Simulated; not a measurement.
A set of related cells and their band gap.

Cell A: C (C2/c), 8 atoms in the cell; this is a structure built by hand that this text hasn't matched to a measured one, k-point mesh 12×12×12 on the run's own vectors.
```
C
1.0
    2.72763     0.00000    -3.58938
    4.63021     0.00000    -0.51879
    2.31510    -5.48252    -0.25940
C
8
Direct
  0.44803   0.73654   0.08977
  0.55197   0.26346   0.91023
  0.05197   0.17369   0.08977
  0.94803   0.82631   0.91023
  0.87653   0.56486   0.13614
  0.12347   0.43514   0.86386
  0.62347   0.29900   0.13614
  0.37653   0.70100   0.86386
```

Cell B: C (Ibam), 6 atoms in the cell; this is a structure built by hand that this text hasn't matched to a measured one, k-point mesh 16×16×16 on the run's own vectors.
```
C
1.0
    0.00000    -2.66364     0.00000
   -3.62869    -1.33182     0.05341
   -0.68028    -1.33182    -3.56477
C
6
Direct
  0.34471   0.32987   0.32987
  0.65529   0.67013   0.67013
  0.00446   0.17013   0.17013
  0.99554   0.82987   0.82987
  0.00000   0.25000   0.75000
  0.00000   0.75000   0.25000
```

Cell C: C (P4₃2₁2), 12 atoms in the cell; this is a structure built by hand that this text hasn't matched to a measured one, k-point mesh 10×10×8 on the run's own vectors.
```
C
1.0
    3.80188     0.00000     0.00000
    0.00000     3.80188     0.00000
    0.00000     0.00000     4.68089
C
12
Direct
  0.92431   0.07569   0.25000
  0.42431   0.42431   0.00000
  0.07569   0.92431   0.75000
  0.57569   0.57569   0.50000
  0.37913   0.83332   0.96641
  0.66668   0.87913   0.71641
  0.62087   0.16668   0.46641
  0.33332   0.12087   0.21641
  0.87913   0.66668   0.28359
  0.16668   0.62087   0.53359
  0.12087   0.33332   0.78359
  0.83332   0.37913   0.03359
```

Cell D: C (Pm-3n), 46 atoms in the cell; this is a structure built by hand that this text hasn't matched to a measured one, k-point mesh 5×5×5 on the run's own vectors.
```yaml
crystal:
  lattice:
    - [6.69746, 0.00000, 0.00000]
    - [0.00000, 6.69746, 0.00000]
    - [0.00000, 0.00000, 6.69746]
  atoms:
    - { symbol: C, position: [0.25000, 0.00000, 0.50000] }
    - { symbol: C, position: [0.75000, 0.00000, 0.50000] }
    - { symbol: C, position: [0.50000, 0.25000, 0.00000] }
    - { symbol: C, position: [0.50000, 0.75000, 0.00000] }
    - { symbol: C, position: [0.00000, 0.50000, 0.25000] }
    - { symbol: C, position: [0.00000, 0.50000, 0.75000] }
    - { symbol: C, position: [0.18449, 0.18449, 0.18449] }
    - { symbol: C, position: [0.81551, 0.81551, 0.18449] }
    - { symbol: C, position: [0.81551, 0.18449, 0.81551] }
    - { symbol: C, position: [0.18449, 0.81551, 0.81551] }
    - { symbol: C, position: [0.68449, 0.68449, 0.31551] }
    - { symbol: C, position: [0.31551, 0.31551, 0.31551] }
    - { symbol: C, position: [0.68449, 0.31551, 0.68449] }
    - { symbol: C, position: [0.31551, 0.68449, 0.68449] }
    - { symbol: C, position: [0.81551, 0.81551, 0.81551] }
    - { symbol: C, position: [0.18449, 0.18449, 0.81551] }
    - { symbol: C, position: [0.18449, 0.81551, 0.18449] }
    - { symbol: C, position: [0.81551, 0.18449, 0.18449] }
    - { symbol: C, position: [0.31551, 0.31551, 0.68449] }
    - { symbol: C, position: [0.68449, 0.68449, 0.68449] }
    - { symbol: C, position: [0.31551, 0.68449, 0.31551] }
    - { symbol: C, position: [0.68449, 0.31551, 0.31551] }
    - { symbol: C, position: [0.00000, 0.30557, 0.11876] }
    - { symbol: C, position: [0.00000, 0.69443, 0.11876] }
    - { symbol: C, position: [0.00000, 0.30557, 0.88124] }
    - { symbol: C, position: [0.00000, 0.69443, 0.88124] }
    - { symbol: C, position: [0.11876, 0.00000, 0.30557] }
    - { symbol: C, position: [0.11876, 0.00000, 0.69443] }
    - { symbol: C, position: [0.88124, 0.00000, 0.30557] }
    - { symbol: C, position: [0.88124, 0.00000, 0.69443] }
    - { symbol: C, position: [0.30557, 0.11876, 0.00000] }
    - { symbol: C, position: [0.69443, 0.11876, 0.00000] }
    - { symbol: C, position: [0.30557, 0.88124, 0.00000] }
    - { symbol: C, position: [0.69443, 0.88124, 0.00000] }
    - { symbol: C, position: [0.80557, 0.50000, 0.38124] }
    - { symbol: C, position: [0.19443, 0.50000, 0.38124] }
    - { symbol: C, position: [0.80557, 0.50000, 0.61876] }
    - { symbol: C, position: [0.19443, 0.50000, 0.61876] }
    - { symbol: C, position: [0.50000, 0.61876, 0.19443] }
    - { symbol: C, position: [0.50000, 0.61876, 0.80557] }
    - { symbol: C, position: [0.50000, 0.38124, 0.19443] }
    - { symbol: C, position: [0.50000, 0.38124, 0.80557] }
    - { symbol: C, position: [0.61876, 0.80557, 0.50000] }
    - { symbol: C, position: [0.61876, 0.19443, 0.50000] }
    - { symbol: C, position: [0.38124, 0.80557, 0.50000] }
    - { symbol: C, position: [0.38124, 0.19443, 0.50000] }
```

Computed with an electronic-structure code (plane waves, PAW), the program's default PAW set, cutoff 420 eV, 500 eV for r2SCAN. The structures are at rest with PBE; other levels are single points on them. HSE06 runs on coarser k-point meshes, its gaps mended by the PBE difference between the two meshes. Neutral cells; Fermi-Dirac smearing of at most 0.05 eV in the solids, energies taken to zero width. The lattices are those relaxed with PBE, so at other levels the solids can be strained, which adds to the spread. Larger cells are relaxed from a start prepared with the learned potential CHGNet, on a coarser mesh till forces fall under 0.03 eV/Å, which some starts already meet. The structures are the rest points that the relaxations reached, not proven lowest. A dispersion term ran beside these levels; it doesn't touch the electrons. Gaps are highest filled to lowest empty Kohn-Sham level on the run's k-point mesh, states of defects and surfaces included; edges off the mesh make the true gap smaller, and under 0.08 eV counts as none.

### Question
Give the band gap (eV) at the level PBE, cell by cell.

### Answer
| cell | PBE |
|---|---|
| A | 0.49 (indirect) |
| B | 2.87 (direct) |
| C | 4.97 (indirect) |
| D | 3.91 |

With PBE the value is lowest for A and highest for C.

### Question
And at the other levels?

### Answer
```
cell           r2SCAN  HSE06
----  ---------------  -----
A     0.63 (indirect)   1.24
B       3.13 (direct)   3.94
C     5.36 (indirect)   6.26
D                4.12   5.12
```

With r2SCAN the value is lowest for A and highest for C. With HSE06 the value is lowest for A and highest for C.

The program is an electronic-structure code.
